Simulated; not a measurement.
Starting structure for a constructed model of the (111) surface of fcc Ir, a layer of Pt in place of the third plane (bottom of the slab: a bare face, its two planes held).

```yaml
crystal:
  lattice:
    - [2.73720, 0.00000, 0.00000]
    - [-1.36860, 2.37048, 0.00000]
    - [0.00000, 0.00000, 27.50000]
  atoms:
    - { symbol: Ir, position: [0.33333, 0.66667, 0.29792] }
    - { symbol: Ir, position: [0.66667, 0.33333, 0.37919] }
    - { symbol: Ir, position: [0.00000, 0.00000, 0.46046] }
    - { symbol: Pt, position: [0.33333, 0.66667, 0.54063] }
    - { symbol: Ir, position: [0.66667, 0.33333, 0.62081] }
    - { symbol: Ir, position: [0.00000, 0.00000, 0.70208] }
```

These are PBE (plane waves to 420 eV, PAW) values and carry that method's errors.

Slab: 6 atoms, 11.1 Å thick at the start with caps and adatoms (thin: gaps and levels are the slab's own); k 16x16x1, smearing 0.1 eV, dipole-corrected; 2 atoms held, the rest relaxed; held to the start's symmetry, so lower structures may exist; no spin, no spin-orbit, no U. Held atoms (counted from 1): 1, 2.

Which atoms move most when this structure relaxes, how far, and what energy is gained?

the energy falls by 0.13 eV. Moves over a fifth of the largest (Å, atoms counted from 1):

```
atom    Δx    Δy     Δz
----  ----  ----  -----
Ir5   0.00  0.00   0.17
Ir6   0.00  0.00   0.09
Pt4   0.00  0.00   0.06
Ir3   0.00  0.00  -0.05
```

Path of the relaxation:

| step | E − E_final (eV) | largest force component (eV/Å) |
|---|---|---|
| 1 | 0.128 | 1.395 |
| 2 | 0.078 | 1.179 |
| 3 | 0.000 | 0.060 |
| 4 | 0.000 | 0.002 |
